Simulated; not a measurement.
GaN (wurtzite), prismatic {10-10} plane, cut in the gap of 1.86 Å between GaN and GaN layers, slip along 1/3<11-20>. One fault in a tilted cell, atoms relaxed along the normal alone, height held. The relaxation kept the symmetry of its start, so a lower minimum of less symmetry isn't excluded. Γ-centred 8×5×2 mesh, Fermi-Dirac smearing of 0.05 eV. On the geometry relaxed with PBE (plane waves, PAW), PBE's highest fault energy of the shifts 1/6, 1/3, 1/2 and 2/3 is 2.34 J/m². No spin-orbit coupling.

Q: What does r2SCAN give on the same geometry, and which way does PBE differ? What does the single point cost against one with a GGA (PBEsol)?

A: 2.55 J/m²: PBE lies below it by 8 %. The others differ from it by -3 % (LDA), -7 % (PBEsol). A single point costs roughly 2 times PBEsol's, in part because r2SCAN ran with plane waves to 500 eV and PBEsol to 420 eV. r2SCAN is a yardstick, not the exact value, and runs at PBE's lattice, where the bulk stands at -11.0 GPa in LDA, -5.9 GPa in PBEsol, -6.1 GPa in r2SCAN.
